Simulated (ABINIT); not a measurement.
**Input and output of a self-consistent single point for BaF2 (I4mm, 3 atoms in the cell) (ABINIT)**

Method of the run: PBE, PAW (JTH v2.0 PBE PAW) (plane waves; ABINIT 10.0.3).

Input:

```
# BaF2, JTH v2.0 PBE PAW
pp_dirpath "./"
pseudos "Ba.GGA_PBE-JTH.xml, F.GGA_PBE-JTH.xml"
acell 3*1.0
rprim
        -0.0000000000    5.8405765334    5.8405765334
         5.8405765334   -0.0000000000    5.8405765334
         5.8405765334    5.8405765334   -0.0000000000
natom 3
ntypat 2
znucl 56 9
typat 1 2 2
xcart
         5.8405765334    5.8405765334    0.0944888472
         2.9202882667    2.9202882667    2.9202882667
         8.7608648001    8.7608648001    8.7608648001
ecut 24 Ha
pawecutdg 48 Ha
pawxcdev 0
ixc 11
occopt 3
tsmear 0.01 eV
nband 17
kptopt 1
ngkpt 3 3 3
nshiftk 1
shiftk 0 0 0
nstep 50
tolvrs 1.0e-10
prtwf 0
prtden 0
```

Output (repeated stretches shortened):

```
 Symmetries : space group I4 m m (#107); Bravais tI (body-center tetrag.)

 -outvars: echo values of preprocessed input variables --------
            acell      1.0000000000E+00  1.0000000000E+00  1.0000000000E+00 Bohr
             ecut      2.40000000E+01 Hartree
              ixc          11
         kptrlatt        3    0    0      0    3    0      0    0    3
          kptrlen      2.47794676E+01
            natom           3
            nband          17
            ngfft          40      40      40
          ngfftdg          54      54      54
             nkpt           6
            nstep          50
             nsym           8
           ntypat           2
           occopt           3
        pawecutdg      4.80000000E+01 Hartree
         pawxcdev           0
            rprim     -0.0000000000E+00  5.8405765334E+00  5.8405765334E+00
                       5.8405765334E+00 -0.0000000000E+00  5.8405765334E+00
                       5.8405765334E+00  5.8405765334E+00 -0.0000000000E+00
          spgroup         107
           tolvrs      1.00000000E-10
           tsmear      3.67493254E-04 Hartree
            typat      1  2  2
           useylm           1
             xred      8.0890000037E-03  8.0890000037E-03  9.9191100000E-01
                       2.5000000000E-01  2.5000000000E-01  2.5000000000E-01
                       7.5000000000E-01  7.5000000000E-01  7.5000000000E-01
            znucl       56.00000    9.00000

== DATASET  1 ==================================================================

 Exchange-correlation functional for the present dataset will be:
  GGA: Perdew-Burke-Ernzerhof functional - ixc=11
 Citation for XC functional:
  J.P.Perdew, K.Burke, M.Ernzerhof, PRL 77, 3865 (1996)

 Real(R)+Recip(G) space primitive vectors, cartesian coordinates (Bohr,Bohr^-1):
 R(1)=  0.0000000  5.8405765  5.8405765  G(1)= -0.0856080  0.0856080  0.0856080
 R(2)=  5.8405765  0.0000000  5.8405765  G(2)=  0.0856080 -0.0856080  0.0856080
 R(3)=  5.8405765  5.8405765  0.0000000  G(3)=  0.0856080  0.0856080 -0.0856080
 Unit cell volume ucvol=  3.9847140E+02 bohr^3
 Angles (23,13,12)=  6.00000000E+01  6.00000000E+01  6.00000000E+01 degrees

 Coarse grid specifications (used for wave-functions):

 getcut: wavevector=  0.0000  0.0000  0.0000  ngfft=  40  40  40
         ecut(hartree)=     24.000   => boxcut(ratio)=   2.19593

 Fine grid specifications (used for densities):

 getcut: wavevector=  0.0000  0.0000  0.0000  ngfft=  54  54  54
         ecut(hartree)=     48.000   => boxcut(ratio)=   2.09694

   1.75480024E+03                                ecore*ucvol(ha*bohr**3)

_setup2: Arith. and geom. avg. npw (full set) are    2240.556    2240.535

--- !BeginCycle
solver: {iscf: 17, nstep: 50, nline: 4, wfoptalg: 10, }
tolerances: {tolvrs: 1.00E-10, }
...

     iter   Etot(hartree)      deltaE(h)  residm     nres2
 ETOT  1  -74.889523106488    -7.489E+01 3.348E-02 3.010E+01
 ETOT  2  -74.880708791852     8.814E-03 8.896E-04 2.061E+01
 ETOT  3  -74.866702643200     1.401E-02 4.756E-04 1.493E+00
 ETOT  4  -74.867010196156    -3.076E-04 2.467E-05 1.204E-01
 ETOT  5  -74.867371607804    -3.614E-04 4.753E-06 2.054E-02
 ETOT  6  -74.867791638798    -4.200E-04 1.283E-05 1.368E-03
 ETOT  7  -74.867849421564    -5.778E-05 2.982E-06 1.220E-04
 ETOT  8  -74.867854217625    -4.796E-06 6.518E-07 2.552E-06
 ETOT  9  -74.867854299139    -8.151E-08 1.915E-06 1.447E-07
 ETOT 10  -74.867854302921    -3.782E-09 5.430E-07 1.150E-08
 ETOT 11  -74.867854302909     1.153E-11 1.328E-06 5.611E-10
 ETOT 12  -74.867854302923    -1.417E-11 4.909E-07 1.527E-11

 At SCF step   12       nres2   =  1.53E-11 < tolvrs=  1.00E-10 =>converged.

 Cartesian components of stress tensor (hartree/bohr^3)
  sigma(1 1)= -9.03321153E-05  sigma(3 2)=  0.00000000E+00
  sigma(2 2)= -9.03321153E-05  sigma(3 1)=  0.00000000E+00
  sigma(3 3)= -8.88769329E-05  sigma(2 1)=  0.00000000E+00

 ----iterations are completed or convergence reached----

 reduced coordinates (array xred) for    3 atoms
       0.008089000004      0.008089000004      0.991910999996
       0.250000000000      0.250000000000      0.250000000000
       0.750000000000      0.750000000000      0.750000000000
 cartesian forces (eV/Angstrom) at end:
    1     -0.00000000000000    -0.00000000000000    -0.19908818625854
    2     -0.00000000000000    -0.00000000000000     0.09954409312927
    3      0.00000000000000     0.00000000000000     0.09954409312927
 frms,max,avg= 8.1277412E-02 1.9908819E-01   0.000E+00  0.000E+00 -1.893E-04 e/A
 length scales=  1.000000000000  1.000000000000  1.000000000000 bohr
              =  0.529177208590  0.529177208590  0.529177208590 angstroms
 Fermi (or HOMO) energy (hartree) =   0.05964   Average Vxc (hartree)=  -0.32909
 Eigenvalues (hartree) for nkpt=   6  k points:
 kpt#   1, nband= 17, wtk=  0.03704, kpt=  0.0000  0.0000  0.0000 (reduced coord)
  -0.90818   -0.75729   -0.75476   -0.35024   -0.35024   -0.35009   -0.11636   -0.11624
  -0.11624   -0.06389   -0.06376   -0.06376    0.18959    0.27866    0.27907    0.36093
   0.36107
      occupation numbers for kpt#   1
   2.00000    2.00000    2.00000    2.00000    2.00000    2.00000    2.00000    2.00000
   2.00000    2.00000    2.00000    2.00000    0.00000    0.00000    0.00000    0.00000
   0.00000
 prteigrs : prtvol=0 or 1, do not print more k-points.

--- !EnergyTerms
comment             : Components of total free energy in Hartree
kinetic             :  2.83714474228033E+01
hartree             :  2.12675504636516E+01
xc                  : -1.64613662502980E+01
Ewald energy        : -5.30335152684575E+01
psp_core            :  4.40382985086261E+00
local_psp           : -6.15147675044132E+01
spherical_terms     :  2.09896659343694E+00
internal            : -7.48678546924142E+01
'-kT*entropy'       :  3.76317877059829E-16
total_energy        : -7.48678546924142E+01
total_energy_eV     : -2.03725793280999E+03
...

-Cartesian components of stress tensor (GPa)         [Pressure=  2.6434E+00 GPa]
- sigma(1 1)= -2.65766214E+00  sigma(3 2)=  0.00000000E+00
- sigma(2 2)= -2.65766214E+00  sigma(3 1)=  0.00000000E+00
- sigma(3 3)= -2.61484920E+00  sigma(2 1)=  0.00000000E+00

 Calculation completed.
```

The run converged in 12 iterations.

The starting cell has typed, rounded lattice constants, without a prior relaxation at this level. Its lattice was rescaled by up to half a per cent. One atom was moved a little off its site on purpose.
